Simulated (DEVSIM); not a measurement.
abrupt In0.49Ga0.51P n-p junction

System: abrupt In0.49Ga0.51P n-p junction, at 300 K.

| layer (left to right) | material | thickness (μm) | Nd (cm⁻³) | Na (cm⁻³) | τn (s) | τp (s) |
|---|---|---|---|---|---|---|
| 1 | In0.49Ga0.51P | 0.790 | 5.7e16 | - | 1.7e-9 | 5.1e-11 |
| 2 | In0.49Ga0.51P | 0.310 | - | 7.3e14 | 1.7e-9 | 1.7e-9 |

Left contact: ohmic. Right contact: ohmic. Voltage is applied to the left contact. Recombination: SRH at mid-gap. Mobility is constant in doping.

The device is made up for the run: typed textbook-type constants, with dimensions and the other settings drawn at random. Values at 300 K.

```
parameter      In0.49Ga0.51P
-------------  -------------
gap (eV)                1.89
affinity (eV)              4
permittivity            11.8
Nc (cm⁻³)               9e17
Nv (cm⁻³)             1.3e19
μn (cm²/Vs)             1500
μp (cm²/Vs)               80
```

Simulated with DEVSIM: 1D drift-diffusion, Boltzmann statistics, complete ionisation; no tunnelling, impact ionisation, image-force lowering or self-heating.

- Potential step across the device at zero bias: 1.566 V
- Largest field in the device at zero bias: 47000 V/cm
- Dark forward voltage at 1 A/cm²: 1.269 V
- Dark forward voltage at 100 A/cm²: 1.418 V

Dark reverse current:

| V (V) | J (A/cm²) |
|---|---|
| 0.20 | 9.9e-14 |
| 0.50 | 1.9e-13 |
| 1.00 | 3.1e-13 |
| 1.50 | 3.9e-13 |
| 2.00 | 4.5e-13 |
| 3.00 | 5.8e-13 |
| 4.00 | 7.0e-13 |
| 5.00 | 8.1e-13 |
| 6.50 | 9.7e-13 |
| 8.00 | 1.1e-12 |
| 10.00 | 1.3e-12 |

Dark forward current:

(V (V), J (A/cm²)): (-0.05, -7.2e-14); (-0.10, -2.5e-13); (-0.15, -7.4e-13); (-0.20, -2.1e-12); (-0.30, -1.5e-11); (-0.35, -4.2e-11); (-0.40, -1.2e-10); (-0.45, -3.2e-10); (-0.50, -8.8e-10); (-0.55, -2.4e-9); (-0.60, -6.7e-9); (-0.70, -5.2e-8); (-0.75, -1.5e-7); (-0.80, -4.4e-7); (-0.85, -1.4e-6); (-0.90, -4.9e-6); (-0.95, -2.0e-5); (-1.05, -0.00049); (-1.10, -0.0027); (-1.15, -0.016); (-1.20, -0.092); (-1.25, -0.52); (-1.30, -2.8); (-1.35, -14); (-1.45, -230); (-1.50, -670); (-1.55, -1600); (-1.60, -3100)
